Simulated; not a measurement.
HfGe2 (Cmcm, No. 63, 6 atoms in the cell; start COD 2310673), treated with r²SCAN (PAW).

Output (set-up and result lines):

```
Crystal: 6 atoms, lattice volume = 108.190 Å³
Basis set: ecut = 560 eV, 3297 PW (Γ), FFT grids on a1+a2, a2, a3, exchange–correlation on 90×180×90 points (27 copies of the dense FFT grid, shifted against one another)
Bands: 65, of which v1, the nominal top of the filled ones, is band 54 counted from 1 (53 counted from 0)
Symmetry: 8 space group operations
Space group: Cmcm (ITA 63), of the structure as read, at distance tolerance 4.8e-5 Å
k-points: 584 of 3584
Initial density: superposition of atomic densities (chi_scale 0.1, normalization cell, long waves kept (reshape's long-wave potential 0.14 eV rms))
Functional: x = r2scan, c = r2scan; τ floored in thin density (d = 2e-4 eV/Å³)
SCF iter   1: F=—  HF=-48684.257260 eV  |F-HF|=—  |Δ(HF+E_count)|=         —  Δρ=6.67e-2  dr2=1.28e1  dr2_τ=1.70e-1
SCF iter   2: F=—  HF=-48682.538604 eV  |F-HF|=—  |Δ(HF+E_count)|=    1.72e0  Δρ=3.16e-2  dr2=3.09e0  dr2_τ=7.45e-2
  ...
SCF iter  14: F=—  HF=-48682.100975 eV  |F-HF|=—  |Δ(HF+E_count)|=   2.11e-9  Δρ=6.75e-7  dr2=7.17e-10  dr2_τ=8.16e-12
SCF iter  15: F=-48682.100975 eV  HF=-48682.100975 eV  |F-HF|=6.55e-11  |Δ(HF+E_count)|=  7.42e-10  Δρ=3.74e-7  dr2=1.47e-10  dr2_τ=7.99e-12
SCF 1 converged in 15 iterations: F = -48682.100975 eV  dr2 = 1.47e-10
SCF converged after 15 iterations
Free energy (F): -48682.100975 eV
Internal energy: -48682.087059 eV  (E = F + TS)
E sigma→0 (E₀):  -48682.094017 eV
Fermi energy:    15.731129 eV
--- Forces (eV/Å), atoms counted from 1 ---
  atom   1  Hf     0.00000000     0.02523073     0.00000000
  atom   2  Hf     0.00000000    -0.02523073    -0.00000000
  atom   3  Ge     0.00000000    -0.02774399    -0.00000000
  atom   4  Ge     0.00000000     0.02774399     0.00000000
  atom   5  Ge     0.00000000    -0.05676553     0.00000000
  atom   6  Ge     0.00000000     0.05676553    -0.00000000
--- Stress (GPa, compression-positive) ---
       -2.048839       0.000000       0.000000
        0.000000      -0.739871      -0.000000
        0.000000      -0.000000      -2.325779
  P = ⅓ Tr σ = -1.7048 GPa (-17.048 kbar)
```

### Question
Write an input file that could have produced this run (the log leaves some choices open).

### Answer
Several could match; the one computed here: 
Input:
```yaml
crystal:
  lattice:
    - [1.9077, -7.502, 0.0]
    - [1.9077, 7.502, 0.0]
    - [0.0, 0.0, 3.7798]
  atoms:
    - { symbol: Hf, position: [0.894, 0.106, 0.25] }
    - { symbol: Hf, position: [0.106, 0.894, 0.75] }
    - { symbol: Ge, position: [0.25, 0.75, 0.25] }
    - { symbol: Ge, position: [0.75, 0.25, 0.75] }
    - { symbol: Ge, position: [0.559, 0.441, 0.25] }
    - { symbol: Ge, position: [0.441, 0.559, 0.75] }
basis:
  ecutwfc: 560
  ecutrho_ratio: 4
  xc_grid: 3
kpoints:
  mp_grid: { grid: [16, 16, 14] }
hamiltonian:
  xc: r2scan
  dispersion: none
  pseudopotentials: { paw: { folder: ./paw }, kind: paw }
scf:
  occupations: { method: fermi_dirac, width: 0.05 }
  convergence: { dr2_threshold: 0.0000000006 }
output:
  forces: true
  stress: true
  eigenvalues: true
```

The PAW data were made under PBE.

Note: cell and atoms aren't relaxed at this level (largest force component 0.06 eV/Å, pressure -1.7 GPa).

It cost about 10 core-minutes (a rough figure) of CPU time.
